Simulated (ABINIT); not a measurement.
**Input and output of a self-consistent single point for NaF (Fm-3m, 2 atoms in the cell) (ABINIT)**

Method of the run: PBE, norm-conserving pseudopotentials (PseudoDojo nc-sr-05 PBE standard) (plane waves; ABINIT 10.0.3).

Input as run:

```
# NaF, PseudoDojo nc-sr-05 PBE standard
pp_dirpath "./"
pseudos "Na.upf, F.upf"
acell 6.2053430163 6.2053430163 6.2053430163
rprim
        -0.0000000000    0.7071067812    0.7071067812
         0.7071067812   -0.0000000000    0.7071067812
         0.7071067812    0.7071067812   -0.0000000000
natom 2
ntypat 2
znucl 11 9
typat 1 2
xred
         0.0000000000    0.0000000000    0.0000000000
         0.5000000000    0.5000000000    0.5000000000
ecut 88 Ry
ixc 11
occopt 3
tsmear 0.01 eV
nband 13
kptopt 1
ngkpt 7 7 7
nshiftk 1
shiftk 0 0 0
nstep 80
tolvrs 1.0e-12
prtwf 0
prtden 0
```

The program printed (abridged):

```
 Symmetries : space group Fm -3 m (#225); Bravais cF (face-center cubic)

 -outvars: echo values of preprocessed input variables --------
            acell      6.2053430163E+00  6.2053430163E+00  6.2053430163E+00 Bohr
             ecut      4.40000000E+01 Hartree
              ixc          11
         kptrlatt        7    0    0      0    7    0      0    0    7
          kptrlen      4.34374011E+01
            natom           2
            nband          13
            ngfft          40      40      40
             nkpt          20
            nstep          80
             nsym          48
           ntypat           2
           occopt           3
            rprim     -0.0000000000E+00  7.0710678120E-01  7.0710678120E-01
                       7.0710678120E-01 -0.0000000000E+00  7.0710678120E-01
                       7.0710678120E-01  7.0710678120E-01 -0.0000000000E+00
          spgroup         225
           tolvrs      1.00000000E-12
           tsmear      3.67493254E-04 Hartree
            typat      1  2
             xred      0.0000000000E+00  0.0000000000E+00  0.0000000000E+00
                       5.0000000000E-01  5.0000000000E-01  5.0000000000E-01
            znucl       11.00000    9.00000

== DATASET  1 ==================================================================

 Exchange-correlation functional for the present dataset will be:
  GGA: Perdew-Burke-Ernzerhof functional - ixc=11
 Citation for XC functional:
  J.P.Perdew, K.Burke, M.Ernzerhof, PRL 77, 3865 (1996)

 Real(R)+Recip(G) space primitive vectors, cartesian coordinates (Bohr,Bohr^-1):
 R(1)=  0.0000000  4.3878401  4.3878401  G(1)= -0.1139513  0.1139513  0.1139513
 R(2)=  4.3878401  0.0000000  4.3878401  G(2)=  0.1139513 -0.1139513  0.1139513
 R(3)=  4.3878401  4.3878401  0.0000000  G(3)=  0.1139513  0.1139513 -0.1139513
 Unit cell volume ucvol=  1.6895941E+02 bohr^3
 Angles (23,13,12)=  6.00000000E+01  6.00000000E+01  6.00000000E+01 degrees

 getcut: wavevector=  0.0000  0.0000  0.0000  ngfft=  40  40  40
         ecut(hartree)=     44.000   => boxcut(ratio)=   2.15875

12 -101130 1 -1 1992                          pspcod,pspxc,lmax,lloc,mmax
     nproj     2     2     0

12 -101130 2 -1 832                           pspcod,pspxc,lmax,lloc,mmax
     nproj     2     2     1

   2.27787081E+02                                ecore*ucvol(ha*bohr**3)

_setup2: Arith. and geom. avg. npw (full set) are    2356.242    2356.234

--- !BeginCycle
solver: {iscf: 7, nstep: 80, nline: 4, wfoptalg: 0, }
tolerances: {tolvrs: 1.00E-12, }
...

     iter   Etot(hartree)      deltaE(h)  residm     vres2
 ETOT  1  -70.408318004695    -7.041E+01 7.230E-02 3.819E+02
 ETOT  2  -70.421675989588    -1.336E-02 7.667E-04 2.966E+02
 ETOT  3  -70.481195212478    -5.952E-02 2.550E-03 1.425E+01
 ETOT  4  -70.483469823372    -2.275E-03 1.714E-04 4.321E-02
 ETOT  5  -70.483471651586    -1.828E-06 1.037E-05 6.299E-03
 ETOT  6  -70.483472664611    -1.013E-06 7.553E-07 5.461E-04
 ETOT  7  -70.483472726350    -6.174E-08 2.177E-07 3.069E-05
 ETOT  8  -70.483472729445    -3.095E-09 2.128E-08 1.464E-07
 ETOT  9  -70.483472729467    -2.235E-11 6.467E-09 1.738E-09
 ETOT 10  -70.483472729461     6.054E-12 6.885E-10 6.274E-11
 ETOT 11  -70.483472729464    -2.842E-12 2.136E-10 2.984E-13

 At SCF step   11       vres2   =  2.98E-13 < tolvrs=  1.00E-12 =>converged.

 Cartesian components of stress tensor (hartree/bohr^3)
  sigma(1 1)= -5.84792348E-05  sigma(3 2)=  0.00000000E+00
  sigma(2 2)= -5.84792348E-05  sigma(3 1)=  0.00000000E+00
  sigma(3 3)= -5.84792348E-05  sigma(2 1)=  0.00000000E+00

 ----iterations are completed or convergence reached----

 reduced coordinates (array xred) for    2 atoms
       0.000000000000      0.000000000000      0.000000000000
       0.500000000000      0.500000000000      0.500000000000
 cartesian forces (eV/Angstrom) at end:
    1     -0.00000000000000    -0.00000000000000    -0.00000000000000
    2     -0.00000000000000    -0.00000000000000    -0.00000000000000
 frms,max,avg= 0.0000000E+00 0.0000000E+00   0.000E+00  0.000E+00  0.000E+00 e/A
 length scales=  6.205343016300  6.205343016300  6.205343016300 bohr
              =  3.283726095709  3.283726095709  3.283726095709 angstroms
 Fermi (or HOMO) energy (hartree) =   0.16490   Average Vxc (hartree)=  -0.33361
 Eigenvalues (hartree) for nkpt=  20  k points:
 kpt#   1, nband= 13, wtk=  0.00292, kpt=  0.0000  0.0000  0.0000 (reduced coord)
  -1.78261   -0.75315   -0.74947   -0.74947   -0.74947   -0.05173   -0.05173   -0.05173
   0.17997    0.64807    0.64807    0.64807    0.75055
      occupation numbers for kpt#   1
   2.00000    2.00000    2.00000    2.00000    2.00000    2.00000    2.00000    2.00000
   0.00000    0.00000    0.00000    0.00000    0.00000
 prteigrs : prtvol=0 or 1, do not print more k-points.

--- !EnergyTerms
comment             : Components of total free energy in Hartree
kinetic             :  4.41418141073017E+01
hartree             :  2.27737523341033E+01
xc                  : -1.24960555426660E+01
Ewald energy        : -4.17824255205314E+01
psp_core            :  1.34817635740186E+00
local_psp           : -6.70199267407771E+01
non_local_psp       : -1.74488077242966E+01
internal            : -7.04834727294642E+01
'-kT*entropy'       :  2.50878584706553E-16
total_energy        : -7.04834727294642E+01
total_energy_eV     : -1.91795283222729E+03
band_energy         : -1.00102291823365E+01
...

-Cartesian components of stress tensor (GPa)         [Pressure=  1.7205E+00 GPa]
- sigma(1 1)= -1.72051820E+00  sigma(3 2)=  0.00000000E+00
- sigma(2 2)= -1.72051820E+00  sigma(3 1)=  0.00000000E+00
- sigma(3 3)= -1.72051820E+00  sigma(2 1)=  0.00000000E+00

 Calculation completed.
```

The run converged in 11 iterations.

The starting cell has typed, rounded lattice constants, without a prior relaxation at this level. Its lattice was rescaled by up to half a per cent.
